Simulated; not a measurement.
Start of a relaxation of (GaAs)12/(InAs)6 zinc blende (001) superlattice on GaAs:

```
CELL_PARAMETERS angstrom
      4.06417     0.00000     0.00000
      0.00000     4.06417     0.00000
      0.00000     0.00000    53.91664
ATOMIC_POSITIONS crystal
  Ga 0.00000 0.00000 0.00000
  As 0.50000 0.00000 0.02662
  Ga 0.50000 0.50000 0.05325
  As 0.00000 0.50000 0.07987
  Ga 0.00000 0.00000 0.10649
  As 0.50000 0.00000 0.13312
  Ga 0.50000 0.50000 0.15974
  As 0.00000 0.50000 0.18636
  Ga 0.00000 0.00000 0.21299
  As 0.50000 0.00000 0.23961
  Ga 0.50000 0.50000 0.26623
  As 0.00000 0.50000 0.29286
  Ga 0.00000 0.00000 0.31948
  As 0.50000 0.00000 0.34610
  Ga 0.50000 0.50000 0.37273
  As 0.00000 0.50000 0.39935
  Ga 0.00000 0.00000 0.42597
  As 0.50000 0.00000 0.45260
  Ga 0.50000 0.50000 0.47922
  As 0.00000 0.50000 0.50584
  Ga 0.00000 0.00000 0.53247
  As 0.50000 0.00000 0.55909
  Ga 0.50000 0.50000 0.58571
  As 0.00000 0.50000 0.61234
  In 0.00000 0.00000 0.64242
  As 0.50000 0.00000 0.67251
  In 0.50000 0.50000 0.70260
  As 0.00000 0.50000 0.73268
  In 0.00000 0.00000 0.76277
  As 0.50000 0.00000 0.79286
  In 0.50000 0.50000 0.82294
  As 0.00000 0.50000 0.85303
  In 0.00000 0.00000 0.88312
  As 0.50000 0.00000 0.91320
  In 0.50000 0.50000 0.94329
  As 0.00000 0.50000 0.97338
```

These are PBE (plane waves to 420 eV, PAW) values and carry that method's errors. Scalar-relativistic, without spin–orbit coupling. Its k-point mesh 8×8×1, Fermi–Dirac width 0.01 eV.

Held fixed: cell quantities a, b, angles; free forces relaxed under 0.02 eV/Å.

### Question
What does it relax into, and how much energy is released?

### Answer
The energy falls by 0.060 eV, and the end has space group P-4m2, which the start had and the run cannot lower.

```
CELL_PARAMETERS angstrom
      4.06417     0.00000     0.00000
      0.00000     4.06417     0.00000
      0.00000     0.00000    54.37900
ATOMIC_POSITIONS crystal
  Ga 0.00000 0.00000 0.00223
  As 0.50000 0.00000 0.02867
  Ga 0.50000 0.50000 0.05509
  As 0.00000 0.50000 0.08149
  Ga 0.00000 0.00000 0.10791
  As 0.50000 0.00000 0.13431
  Ga 0.50000 0.50000 0.16074
  As 0.00000 0.50000 0.18715
  Ga 0.00000 0.00000 0.21358
  As 0.50000 0.00000 0.24000
  Ga 0.50000 0.50000 0.26643
  As 0.00000 0.50000 0.29286
  Ga 0.00000 0.00000 0.31928
  As 0.50000 0.00000 0.34571
  Ga 0.50000 0.50000 0.37213
  As 0.00000 0.50000 0.39856
  Ga 0.00000 0.00000 0.42497
  As 0.50000 0.00000 0.45140
  Ga 0.50000 0.50000 0.47780
  As 0.00000 0.50000 0.50422
  Ga 0.00000 0.00000 0.53062
  As 0.50000 0.00000 0.55705
  Ga 0.50000 0.50000 0.58348
  As 0.00000 0.50000 0.60967
  In 0.00000 0.00000 0.64037
  As 0.50000 0.00000 0.67084
  In 0.50000 0.50000 0.70132
  As 0.00000 0.50000 0.73184
  In 0.00000 0.00000 0.76234
  As 0.50000 0.00000 0.79286
  In 0.50000 0.50000 0.82337
  As 0.00000 0.50000 0.85387
  In 0.00000 0.00000 0.88439
  As 0.50000 0.00000 0.91487
  In 0.50000 0.50000 0.94534
  As 0.00000 0.50000 0.97605
```
